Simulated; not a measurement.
This concerns the energy of one form of Si3N4 over another. The value is E(A) − E(B), in meV per atom.

A: Si3N4 (Fd-3m), 14 atoms in the cell; this is a structure built by hand that this text hasn't matched to a measured one, k-point mesh 8×8×8 on the run's own vectors.
```
N4Si3
1.0
    0.00000     3.89466     3.89466
    3.89466     0.00000     3.89466
    3.89466     3.89466     0.00000
Si N
6 8
Cartesian
  0.97366   0.97366   0.97366
  2.92099   0.97366   2.92099
  2.92099   2.92099   0.97366
  0.97366   2.92099   2.92099
  5.84199   5.84199   5.84199
  3.89466   3.89466   3.89466
  2.86290   2.86290   2.86290
  4.92641   2.86290   4.92641
  4.92641   4.92641   2.86290
  2.86290   4.92641   4.92641
  6.87374   6.87374   6.87374
  4.81023   6.87374   4.81023
  4.81023   4.81023   6.87374
  6.87374   4.81023   4.81023
```

B: Si3N4 (P6₃/m), 14 atoms in the cell, k-point mesh 12×6×6 on the run's own vectors.
```yaml
crystal:
  lattice:
    - [0.00000, 0.00000, 2.92640]
    - [7.66369, 0.00000, 0.00000]
    - [-3.83185, 6.63695, 0.00000]
  atoms:
    - { symbol: Si, position: [0.75000, 0.23109, 0.82498] }
    - { symbol: Si, position: [0.25000, 0.76891, 0.17502] }
    - { symbol: Si, position: [0.25000, 0.40610, 0.23109] }
    - { symbol: Si, position: [0.75000, 0.59390, 0.76891] }
    - { symbol: Si, position: [0.75000, 0.17502, 0.40610] }
    - { symbol: Si, position: [0.25000, 0.82498, 0.59390] }
    - { symbol: N, position: [0.75000, 0.33333, 0.66667] }
    - { symbol: N, position: [0.25000, 0.66667, 0.33333] }
    - { symbol: N, position: [0.75000, 0.96916, 0.67000] }
    - { symbol: N, position: [0.25000, 0.03084, 0.33000] }
    - { symbol: N, position: [0.25000, 0.29917, 0.96916] }
    - { symbol: N, position: [0.75000, 0.70083, 0.03084] }
    - { symbol: N, position: [0.75000, 0.33000, 0.29917] }
    - { symbol: N, position: [0.25000, 0.67000, 0.70083] }
```

Computed with an electronic-structure code (plane waves, PAW), the program's default PAW set, cutoff 420 eV, 500 eV for r2SCAN. The structures are at rest with PBE; other levels are single points on them. HSE06 runs on coarser k-point meshes, mended by the PBE difference between the two meshes. Neutral cells; Fermi-Dirac smearing of at most 0.05 eV in the solids, energies taken to zero width. The lattices are those relaxed with PBE, so at other levels the solids can be strained, which adds to the spread. A dispersion term (D3(BJ), or D4 for r2SCAN) was computed beside these levels and is taken off wherever the name lacks it. No zero-point or thermal terms. No structure search was made; lower ones may exist. No phonons were computed, so the higher form may be unstable once its symmetry is let go.

What value does HSE06 give?

141 meV/atom for A less B, so Si3N4 (P6₃/m) (B) lies lower.

How does the value move with the functional?


| Functional | value (meV/atom) | less HSE06 |
|---|---|---|
| r2SCAN | 161 | 20 |

The levels span 20 meV/atom, from HSE06 (141) to r2SCAN (161).

The program is an electronic-structure code.
